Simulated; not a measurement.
C (R-3m, No. 166, 4 atoms in the cell; start mp-569304; flat graphene bilayers with wide empty spaces between them, not ordinary graphite) was calculated with r²SCAN (PAW).

Run with plane-wave cutoff 560 eV, 16×16×16 k mesh, Fermi–Dirac smearing 0.01 eV, scalar-relativistic PAW data made under PBE.

Cell (relaxed at this level):

```cif
data_C12
_chemical_formula_sum 'C12'
_space_group_name_H-M_alt 'R-3m :H'
_space_group_IT_number 166
_space_group_name_Hall '-R 3 2"'
_cell_length_a 2.45559
_cell_length_b 2.45559
_cell_length_c 33.64934
_cell_angle_alpha 90.000
_cell_angle_beta 90.000
_cell_angle_gamma 120.000
loop_
_atom_site_label
_atom_site_type_symbol
_atom_site_symmetry_multiplicity
_atom_site_Wyckoff_symbol
_atom_site_fract_x
_atom_site_fract_y
_atom_site_fract_z
_atom_site_occupancy
C1 C 6 c 0.00000 0.00000 0.05257 1
C2 C 6 c 0.00000 0.00000 0.28077 1
```
(The calculation used a cell of 4 atoms; values per cell refer to that cell.)

Question: Estimate the direct gap at Γ that the calculation returns.

Answer: 
- direct gap at Γ = 6.64 eV

Computed values are for the static lattice.

Cost on a shared machine: about 30 core-seconds (a rough figure).

A start named mp-… is a Materials Project structure, which need not be a measured phase.

The program is an electronic-structure code.
